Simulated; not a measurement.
CsSnI3 under load (space group Pm-3m), PBEsol with spin-orbit coupling, rigid bands. Condition of this run: hydrostatic pressure 2 GPa (the target of the relaxation). Band gap 0.31 eV, N_c = 1.35e19 cm⁻³ and N_v = 5.60e18 cm⁻³ at 300 K, conductivity masses of 0.215 mₑ (electrons) and 0.217 mₑ (holes). Take k_BT = 0.02585 eV.

Q: What thermal injection velocity √(2k_BT/πm) limits a ballistic channel?

A: 1.16e7 cm/s for electrons and 1.15e7 cm/s for holes, a ratio of √(m_h/m_e) = 1.00, for dilute carriers, if each band is taken as parabolic with its conductivity mass.

Q: Find the intrinsic carrier density and the intrinsic Fermi level.

A: n_i = √(N_c N_v) exp(−E_g/2k_BT) = 8.69e18 × exp(−6.00) = 2.2e16 cm⁻³. The level lies (k_BT/2) ln(N_v/N_c) = -11 meV from mid-gap (positive towards the conduction band). Each 0.1 eV added to the gap lowers n_i by a factor of 6.9.

Rigid bands with the computed gap; masses take one relaxation time for all states. PBEsol with spin-orbit coupling makes the gap of this perovskite far too small, and under compression it probably inverts the band edges: the density of states rises almost as a step at the valence edge and peaks shortly above the conduction edge, unlike that of simple parabolic bands. The gap, masses and n_i are thus those of this level of theory, not estimates for the real material.

CsSnI3 under load (space group Pm-3m): a high-temperature phase held by its symmetry.
